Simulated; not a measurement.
Levels about the gap of amorphous Si$_{24}$O$_{45}$N$_{2}$ (71 atoms in a cell of 1072 Å³, 2.20 g/cm³; zone centre alone, so wide bands show as single levels with stretches between that a denser mesh fills), at the geometry that PBE relaxed, where it gives -1.3 GPa on a denser mesh. The participation number counts the atoms over which a state spreads; weights are charges in smoothed Voronoi cells. The levels come from a single point, so bond lengths are those of that geometry. Method of the levels: PBE, scalar-relativistic without spin-orbit coupling. Sampling: the zone centre alone; Fermi-Dirac width 0.02 eV; no spin polarisation. At PBE the levels at the filled edge of the gap are localised (band-tail or defect states).

A CHGNet melt-quench gave the starting glass, which DFT then relaxed. O and N atoms were pushed apart under 1.9 Å during the dynamics, to hinder bonds among them. The hot cell started wider than the set density and was brought back towards it in steps. It is the lowest in DFT energy of 2 quenches. It is a model cell: composition and starting density were chosen by hand, and all elements were melted together. No dispersion term was used. Its density started from a set value of 2.20 and ended at 2.20 g/cm³. The quench (nominally 320 K/ps over its main leg) was far faster than any real one, so the model tends to hold more defects than a real film. Values belong to this one cell and scatter from quench to quench. The volume was held where the preparation left it, at a PBE pressure of -1.3 GPa (tension). Stress components on the final sampling reach 2.3 GPa.

| E - E(highest filled), eV | filling | participation number | largest on | weight O | weight Si | weight N |
|---|---|---|---|---|---|---|
| -1.03 | filled | 9.2 | O, 2 neighbours | 0.95 | 0.05 | 0.00 |
| -0.83 | filled | 8.6 | N, 3 neighbours | 0.67 | 0.06 | 0.27 |
| -0.79 | filled | 8.1 | O, 2 neighbours | 0.80 | 0.06 | 0.14 |
| -0.64 | filled | 7.3 | O, 2 neighbours | 0.84 | 0.05 | 0.11 |
| -0.50 | filled | 7.1 | N, 3 neighbours | 0.67 | 0.06 | 0.26 |
| -0.37 | filled | 9.9 | O, 2 neighbours | 0.77 | 0.06 | 0.17 |
| 0.00 | filled | 6.0 | O, 2 neighbours | 0.84 | 0.06 | 0.10 |
| 3.49 | empty | 24.3 | O, 3 neighbours | 0.58 | 0.40 | 0.02 |
| 4.85 | empty | 23.0 | Si, 4 neighbours | 0.53 | 0.42 | 0.05 |
| 5.23 | empty | 32.1 | Si, 4 neighbours | 0.58 | 0.37 | 0.05 |
| 5.61 | empty | 28.7 | Si, 4 neighbours | 0.60 | 0.38 | 0.01 |
| 5.76 | empty | 29.4 | Si, 4 neighbours | 0.52 | 0.45 | 0.04 |
| 5.86 | empty | 39.5 | Si, 4 neighbours | 0.57 | 0.39 | 0.03 |
| 6.12 | empty | 40.7 | O, 2 neighbours | 0.65 | 0.32 | 0.03 |

Most localised among these is the filled level at +0.00 eV, on a O atom, which has 2 neighbours (Si 1.58 Å, Si 1.73 Å).
